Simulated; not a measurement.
Abridged output:

```
Pseudopotential: Ni, paw, valence charge 18
Pseudopotential: Si, paw, valence charge 4
Crystal: 3 atoms, lattice volume = 41.128 Å³
Basis set: ecut = 420 eV, 829 PW (Γ), exchange–correlation on 54×54×54 points (8 copies of the dense FFT grid, shifted against one another)
Bands: 17, of which v1, the nominal top of the filled ones, is band 13 counted from 1 (12 counted from 0)
Symmetry: 8 space group operations
k-points: 512 of 3375
Functional: x = pbe(κ = 0.804, μ = 0.2195149727645171), c = pbe(β = 0.06672455060314922)
SCF iter   1: F=—  HF=-7112.393910 eV  |F-HF|=—  |Δ(HF+E_count)|=         —  Δρ=9.75e-3  dr2=2.78e-2  ethr=1.77e-3  ⟨swp⟩=5.3  Hψ=45045  notcnv=0
SCF iter   2: F=—  HF=-7112.391819 eV  |F-HF|=—  |Δ(HF+E_count)|=   2.09e-3  Δρ=3.06e-3  dr2=3.49e-3  ethr=1.07e-4  ⟨swp⟩=2.0  Hψ=14511  notcnv=0
SCF 1 converged in 9 iterations: F = -7112.391503 eV  dr2 = 6.40e-11
SCF converged after 9 iterations
Free energy (F): -7112.391503 eV
Internal energy: -7112.384246 eV  (E = F + TS)
E sigma→0 (E₀):  -7112.387875 eV
Entropy (-TS):   -0.007257 eV (-2.419 meV/atom)
Fermi energy:    12.540936 eV
--- Forces (eV/Å), atoms counted from 1 ---
  atom   1  Ni     0.00000000     0.00000000     0.00000000
  atom   2  Si     0.00000000    -0.00291086     0.00000000
  atom   3  Si     0.00000000     0.00291086    -0.00000000
--- Stress (GPa, compression-positive) ---
       -4.481865       0.000000       0.000000
        0.000000      -3.130565       0.000000
        0.000000       0.000000       0.002122
  P = ⅓ Tr σ = -2.5368 GPa (-25.368 kbar)
```

### Question
What was computed, and what are the main results?

### Answer
NiSi2, 3 atoms in the cell, with Kohn–Sham DFT with the PBE functional, run with PAW and 420 eV plane waves, no SOC. The last SCF converged to F = -7112.391503 eV, or -2370.7972 eV per atom, at a pressure of -2.54 GPa. The total energy compares only with runs of the same code, potentials and settings.

A biaxial case was relaxed in a doubled cell and then solved in the primitive one. Without a gap, meshes like the base's 15×15×15 leave anisotropic stresses uncertain by several tenths of a GPa, and small strain energies with them. The cells carry an imposed strain or load. No phonon test of stability was made. The final runs are not spin-polarised. The cell was made from NiSi2 (space group Fm-3m, No. 225; non-magnetic) by this change: biaxial strain +1.66 %, plane normal [110], relaxed out of plane.
